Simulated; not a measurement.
Pressure series in BN

Start from BN in the h-BN type structure (space group P6_3/mmc, No. 194; a = 2.500 Å, c = 6.412 Å).

Cell and atoms are relaxed at each pressure.

Level of theory: PBEsol-D3(BJ) (PAW, scalar-relativistic without spin-orbit coupling).

Candidates:
(a) P = 9 GPa
(b) P = 1.8 GPa
(c) P = 45 GPa
(d) P = 4.2 GPa
(e) P = 18 GPa

Before the change:

```
Item       Result
--------  -------
Band gap  4.08 eV
```

**Question.** Order them by band gap, lowest first.

**Answer.** (c) P = 45 GPa (3.55 eV), (e) P = 18 GPa (3.80 eV), (a) P = 9 GPa (3.87 eV), (d) P = 4.2 GPa (3.96 eV), (b) P = 1.8 GPa (4.00 eV)

Gaps are read on the SCF mesh and a high-symmetry path. Relaxations can't break the symmetry they start with, and stability was not tested. The cell may lie outside the range where this phase exists.
